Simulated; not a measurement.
Unnamed-code run on TiAl (P4mm, 2 atoms in the cell): self-consistent single point.

Method of the run: PBEsol, default PAW files made with PBE (plane waves; the unnamed code).

```xyz
2
Lattice="3.1632 0.0000 0.0000 0.0000 3.1632 0.0000 0.0000 0.0000 3.1632" Properties=species:S:1:pos:R:3 pbc="T T T"
Ti     0.0000     0.0000     0.0500
Al     1.5816     1.5816     1.5816
```

Reference input (self-consistent single point, DFT, PBEsol, plane waves, default PAW files made with PBE): basis.ecutwfc = 420 eV; kpoints.mp_grid.grid = 10 10 10; hamiltonian.xc = pbesol; hamiltonian.pseudopotentials = {kind: paw} (the program's default PAW files); scf.occupations.method = gaussian; scf.occupations.width = 0.1 eV. This run's input differs from it in these lines:

Unnamed-code input:
```diff
@@ -12,3 +12,3 @@
 kpoints:
-  mp_grid: { grid: [10, 10, 10] }
+  mp_grid: { grid: [16, 16, 16] }
 hamiltonian:
@@ -17,3 +17,3 @@
 scf:
-  occupations: { method: gaussian, width: 0.1 }
+  occupations: { method: cold, width: 0.05 }
 output:
```

The program printed (abridged):

```
SCF iter   1: F=—  HF=-2998.978351 eV  |F-HF|=—  |Δ(HF+E_count)|=         —  Δρ=5.45e-3  dr2=1.30e-2  ethr=1.77e-3  ⟨swp⟩=5.0  Hψ=24583  notcnv=0
all-band conjugate gradients solve this SCF's bands
preconditioner: auto → none
SCF iter   2: F=—  HF=-2998.976547 eV  |F-HF|=—  |Δ(HF+E_count)|=   1.80e-3  S|Δr|=    0.00e0  Δρ=3.77e-3  dr2=7.73e-3  ethr=8.64e-5  ⟨swp⟩=1.0  Hψ=8100  notcnv=0
SCF iter   3: F=—  HF=-2998.974492 eV  |F-HF|=—  |Δ(HF+E_count)|=   2.05e-3  S|Δr|=    0.00e0  Δρ=5.74e-4  dr2=4.03e-5  ethr=5.15e-5  ⟨swp⟩=2.1  Hψ=7517  notcnv=0  defer=1
SCF iter   4: F=—  HF=-2998.974493 eV  |F-HF|=—  |Δ(HF+E_count)|=   1.32e-6  S|Δr|=    0.00e0  Δρ=1.10e-4  dr2=2.44e-6  ethr=2.69e-7  ⟨swp⟩=2.9  Hψ=7795  notcnv=0  defer=6
SCF iter   5: F=-2998.974493 eV  HF=-2998.974493 eV  |F-HF|=6.81e-8  |Δ(HF+E_count)|=   6.75e-7  S|Δr|=    0.00e0  Δρ=1.55e-5  dr2=8.98e-8  ethr=6.67e-10  ⟨swp⟩=3.5  Hψ=19453  notcnv=0
SCF 1 converged in 5 iterations: F = -2998.974493 eV  dr2 = 8.98e-8
Stability not checked (fill_not_monotonic)
Free energy (F): -2998.974493 eV
Internal energy: -2998.974598 eV  (E = F + TS)
E sigma→0 (E₀):  -2998.974528 eV
Entropy (-TS):   0.000105 eV (0.052 meV/atom)
Fermi energy:    11.548129 eV
--- Forces (eV/Å), atoms counted from 1 ---
  atom   1  Ti     0.00000000     0.00000000    -0.32465576
  atom   2  Al    -0.00000000     0.00000000     0.32469296
--- Stress (GPa, compression-positive) ---
       -0.685093       0.000000      -0.000000
        0.000000      -0.685093       0.000000
       -0.000000       0.000000      -0.787660
  P = ⅓ Tr σ = -0.7193 GPa (-7.193 kbar)
  The stress holds the Pulay correction. Without it, at fixed plane waves, as pw.x and ABINIT print it: P = -0.7504 GPa
```

The run converged in 5 iterations. Against the reference run the free energy goes up by 4.1 meV/atom, the pressure hardly changes (-0.70 to -0.72 GPa) and the largest force moves little (0.324 to 0.325 eV/Å).

The starting cell comes from a database of computed structures (which also holds hypothetical and non-ambient phases and stackings), without a prior relaxation at this level. Its lattice was rescaled by up to half a per cent. One atom was moved a little off its site on purpose. Spin polarisation is off. The unnamed code's pressure includes its estimate of the finite-basis (Pulay) stress.
